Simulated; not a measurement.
Starting structure for a constructed model of the (100) surface of silicon, top plane replaced by Ga dimers, 2x1 (bottom of the slab: monofluoride dimers).

```yaml
crystal:
  lattice:
    - [7.73575, 0.00000, 0.00000]
    - [0.00000, 3.86787, 0.00000]
    - [0.00000, 0.00000, 27.50000]
  atoms:
    - { symbol: Si, position: [0.34358, 0.00000, 0.35151] }
    - { symbol: Si, position: [0.65642, 0.00000, 0.35151] }
    - { symbol: Si, position: [0.25000, 0.50000, 0.40124] }
    - { symbol: Si, position: [0.75000, 0.50000, 0.40124] }
    - { symbol: Si, position: [0.00000, 0.50000, 0.45097] }
    - { symbol: Si, position: [0.50000, 0.50000, 0.45097] }
    - { symbol: Si, position: [0.00000, 0.00000, 0.50070] }
    - { symbol: Si, position: [0.50000, 0.00000, 0.50070] }
    - { symbol: Si, position: [0.25000, 0.00000, 0.55042] }
    - { symbol: Si, position: [0.75000, 0.00000, 0.55042] }
    - { symbol: Si, position: [0.25000, 0.50000, 0.60015] }
    - { symbol: Si, position: [0.75000, 0.50000, 0.60015] }
    - { symbol: Si, position: [0.00000, 0.50000, 0.64988] }
    - { symbol: Si, position: [0.50000, 0.50000, 0.64988] }
    - { symbol: Ga, position: [0.08598, 0.00000, 0.70615] }
    - { symbol: Ga, position: [0.41402, 0.00000, 0.68214] }
    - { symbol: F, position: [0.27184, 0.00000, 0.29385] }
    - { symbol: F, position: [0.72816, 0.00000, 0.29385] }
```

All values below come from PBE (plane waves to 420 eV, PAW).

Slab: 18 atoms, 11.3 Å thick at the start with caps and adatoms (thin: gaps and levels are the slab's own); k 4x7x1, smearing 0.025 eV, dipole-corrected; 4 atoms held, the rest relaxed; held to the start's symmetry, so lower structures may exist; no spin (no spin-polarised run to compare, though such a face may carry moments), no spin-orbit, no U. Held atoms (counted from 1): 3, 4, 5, 6.

Question: Which atoms move most when this structure relaxes, how far, and what energy is gained?

Answer: the energy falls by 0.89 eV. It is one candidate, not shown to be the stable structure of the face. Moves over a fifth of the largest (Å, atoms counted from 1):

```csv
atom,Δx,Δy,Δz
Ga15,0.05,0.00,-0.48
F17,0.03,0.00,0.23
F18,-0.03,0.00,0.23
Si1,-0.02,0.00,0.18
Si2,0.02,0.00,0.18
Ga16,-0.04,0.00,0.16
```

Path of the relaxation:

```csv
step,E − E_final (eV),largest force component (eV/Å)
1,0.889,1.593
2,0.205,1.083
3,0.052,0.392
4,0.009,0.220
5,0.003,0.119
6,0.000,0.033
7,0.000,0.012
```
